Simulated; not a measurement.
# Stackings of AlN-ML on AlN-ML

Shifts are of the upper layer in fractions of its own cell; each row is held in its registry by symmetry or ends near it. Energies are over the lowest of these four rows; the antiparallel stacking without shift (Al atop N and N atop Al) is not among them and may lie lower. The vacuum step is the top level less the bottom one. Sheets (AlN-ML a predicted or substrate-bound sheet, here free).

Methods: PBE+D3(BJ) (plane waves to 420 eV, PAW); PBE (plane waves to 420 eV, PAW); r2SCAN (plane waves to 500 eV, PAW). Geometries and values that name no level are of the first. Spin–orbit coupling is left out; PBE gaps are too small against experiment. A dipole correction is on.

```json
[
 {"registry and contact": "antiparallel, shifted by (1/3,2/3); facing N atop N", "space group": "P-3m1", "spacing (Å)": "3.73", "energy over the lowest (meV/Å²)": "28.5", "vacuum step (eV)": "0.00", "PBE gap (eV)": "2.29"},
 {"registry and contact": "antiparallel, shifted by (2/3,1/3); facing Al atop Al", "space group": "P-3m1", "spacing (Å)": "3.58", "energy over the lowest (meV/Å²)": "26.4", "vacuum step (eV)": "0.00", "PBE gap (eV)": "2.53"},
 {"registry and contact": "parallel, no shift; facing Al atop Al and N atop N", "space group": "P-6m2", "spacing (Å)": "3.92", "energy over the lowest (meV/Å²)": "31.0", "vacuum step (eV)": "0.00", "PBE gap (eV)": "2.32"},
 {"registry and contact": "parallel, shifted by (1/3,2/3); facing Al atop N", "space group": "P3m1", "spacing (Å)": "2.63", "energy over the lowest (meV/Å²)": "0.0", "vacuum step (eV)": "+0.92", "PBE gap (eV)": "2.70"}
]
```
